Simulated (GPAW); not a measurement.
A relaxation of the atoms of NaBr (rock salt, lowered to I4mm by moving one atom; 2 atoms in the cell) with GPAW.

Method of the run: PBE, GPAW PAW datasets PBE (gpaw-data 1.0.1) (plane waves; GPAW).

The change in words: one atom moved by 0.15 angstrom; convergence.density: default → 1e-05 e/electron; optimizer: default → LBFGS; fmax: default → 0.1 eV/Å. Reference geometry:
```xyz
2
Lattice="0.0000 2.9701 2.9701 2.9701 0.0000 2.9701 2.9701 2.9701 0.0000" Properties=species:S:1:pos:R:3 pbc="T T T"
Na     0.0000     0.0000     0.0000
Br     2.9701     2.9701     2.9701
```

Reference input (self-consistent single point, DFT PBE, plane waves, GPAW PAW datasets PBE (gpaw-data 1.0.1)): mode = pw; ecut = 800 eV; xc = PBE; kpts = 5 5 5; mesh shift (steps) = 0 0 0; occupations.name = fermi-dirac; occupations.width = 0.02 eV; nbands = -8; convergence.forces = 0.001 eV/Å; convergence.bands = -6; symmetry.symmorphic = false; symmetry.tolerance = 0.0005. This run's input differs from it in these lines:

```diff
@@ -1,2 +1,3 @@
 from ase import Atoms
+from ase.optimize import LBFGS
 from ase.units import GPa
@@ -8,3 +9,3 @@
                     [2.970075, 2.970075, 0.000000]],
-              scaled_positions=[[0.000000, 0.000000, 0.000000],
+              scaled_positions=[[0.025252, 0.025252, -0.025252],
                                 [0.500000, 0.500000, 0.500000]],
@@ -17,3 +18,3 @@
             nbands=-8,
-            convergence={'forces': 0.001, 'bands': -6},
+            convergence={'forces': 0.001, 'density': 1e-05, 'bands': -6},
             symmetry={'symmorphic': False, 'tolerance': 0.0005},
@@ -23,2 +24,8 @@
 atoms.calc = calc
+
+opt = LBFGS(atoms, logfile='-')
+converged = opt.run(fmax=0.1, steps=40)
+print('Relaxation converged:', converged)
+print('Cell:', atoms.cell.cellpar().round(4))
+print(atoms.get_scaled_positions().round(5))
```

The program printed (abridged):

```
     iter     time        total  log10-change:
                         energy   eigst   dens  force
iter:   1 --:--:--    -6.120846   +0.53
iter:   2 --:--:--    -6.113396   -0.46  -1.36
iter:   3 --:--:--    -6.082567   -2.14  -1.39
iter:   4 --:--:--    -6.087997   -3.39  -1.69
iter:   5 --:--:--    -6.092352   -3.42  -1.84
iter:   6 --:--:--    -6.092344c  -5.27  -3.01
iter:   7 --:--:--    -6.092287c  -5.95  -3.01
iter:   8 --:--:--    -6.092390c  -4.91  -2.92
iter:   9 --:--:--    -6.092389c  -6.85  -3.62
iter:  10 --:--:--    -6.092389c  -6.63  -3.63
iter:  11 --:--:--    -6.092388c  -7.22  -3.95
iter:  12 --:--:--    -6.092388c  -8.19c -4.44
iter:  13 --:--:--    -6.092388c  -8.32c -4.60
iter:  14 --:--:--    -6.092388c  -9.18c -4.73
iter:  15 --:--:--    -6.092388c -10.34c -4.81
iter:  16 --:--:--    -6.092388c  -9.84c -4.87
iter:  17 --:--:--    -6.092388c  -9.37c -4.98
iter:  18 --:--:--    -6.092388c -10.38c -5.13c
iter:  19 --:--:--    -6.092388c -10.20c -5.15c -3.13c
Converged after 19 iterations.

Dipole moment: (-0.000000, -0.000000, -0.939262) |e|*Ang

Energy contributions relative to reference atoms: (reference = -75320.858227)

Kinetic:        +10.157319
Potential:       -9.863092
External:        +0.000000
XC:              -6.351090
Entropy (-ST):   -0.000000
Local:           -0.035524
SIC:             +0.000000
--------------------------
Free energy:     -6.092388
Extrapolated:    -6.092388

Showing only first 2 kpts
 Kpt  Band  Eigenvalues  Occupancy
  0     5     -0.16289    2.00000
  0     6     -0.16289    2.00000
  0     7      4.05637    0.00000
  0     8      9.70884    0.00000

  1     5     -0.42763    2.00000
  1     6     -0.42175    2.00000
  1     7      5.59189    0.00000
  1     8      8.21404    0.00000

Fermi level: 1.53905

Gap: 4.219 eV
Transition (v -> c):
   [... lines left out ...]
Atomic positions and initial magnetic moments
Free energy:     -6.093515
Fermi level: 1.53905
Gap: 4.219 eV
Atomic positions and initial magnetic moments
Free energy:     -6.106488
Fermi level: 1.53905
Gap: 4.215 eV
   [... lines left out ...]

LBFGS:    2 --:--:--       -6.106488        0.026528
Relaxation converged: True
Cell: [ 4.2003  4.2003  4.2003 60.     60.     60.    ]
[[0.01444 0.01444 0.98556]
 [0.5108  0.5108  0.4892 ]]
Energy (eV): -6.106488
Stress tensor:
    -0.006528     0.000000    -0.000000
     0.000000    -0.006528     0.000000
    -0.000000     0.000000    -0.006618
Stress (GPa, Voigt): [-1.046  -1.046  -1.0603  0.     -0.      0.    ]
```

The run converged. GPAW prints stress with tension positive. 

Summary of the result:
- Free energy E − TS (from the program's reference atoms) = -6.1065 eV
- Top of the valence band (on the code's own zero) = -0.16 eV
- Gap on the k-point mesh = 4.21 eV
- Pressure = 1.05 GPa
- Largest force (vector length) = 0.027 eV/Å
- Relaxation steps = 2

The starting cell has typed, rounded lattice constants, without a prior relaxation at this level. Its lattice was rescaled by up to half a per cent. For this run, on top of that: one atom moved by 0.15 angstrom. Na moves partway back and Br moves in the opposite direction, following Na's initial displacement, so their relative position returns towards that of rock salt, with the whole crystal slightly displaced. The loose force threshold of 0.1 eV/Å stops them slightly short of it. The cell was held fixed, so the pressure remains.

Cost on one core of a shared machine: roughly 30 s.
